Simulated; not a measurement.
Alloy series in CuI

The reference is CuI in the zinc blende structure (space group F-43m, No. 216; a = 6.0793 Å).

The other end (x = 1) is AgI in the zinc blende structure (space group F-43m, No. 216): 36.40 Å³/atom, gap 1.34 eV.

Ag replaces a fraction x of Cu; each row is one arrangement (x, atoms in the cell, starting space group or random), fully relaxed.

Method: PBE (plane waves to 420 eV, PAW, without spin-orbit coupling).

| case | band gap | mixing energy | volume per atom |
|---|---|---|---|
| base | 1.10 eV | – | 28.09 Å³ |
| x(Ag) = 0.25, 8 atoms, Amm2 | 1.01 eV | +15 meV/atom | 30.00 Å³ |
| x(Ag) = 0.25, 8 atoms, P-4m2 | 1.00 eV | +6 meV/atom | 29.97 Å³ |
| x(Ag) = 0.25, 8 atoms, P-43m | 1.04 eV | +10 meV/atom | 30.02 Å³ |
| x(Ag) = 0.5, 4 atoms, P-4m2 | 1.01 eV | +9 meV/atom | 32.01 Å³ |
| x(Ag) = 0.75, 8 atoms, Pmm2 | 1.06 eV | +6 meV/atom | 34.10 Å³ |
| x(Ag) = 0.75, 8 atoms, Amm2 | 1.07 eV | +11 meV/atom | 34.11 Å³ |
| x(Ag) = 0.75, 8 atoms, P-4m2 | 1.06 eV | +8 meV/atom | 34.13 Å³ |

Each cell is one ordered arrangement of few atoms, which overstates ordering effects compared with a random alloy. Spin-orbit coupling, missing from the scalar runs, can matter with I. Stability against distortions was not tested. All final runs are without spin polarisation.

The program is a quantum-chemistry and plane-wave code.
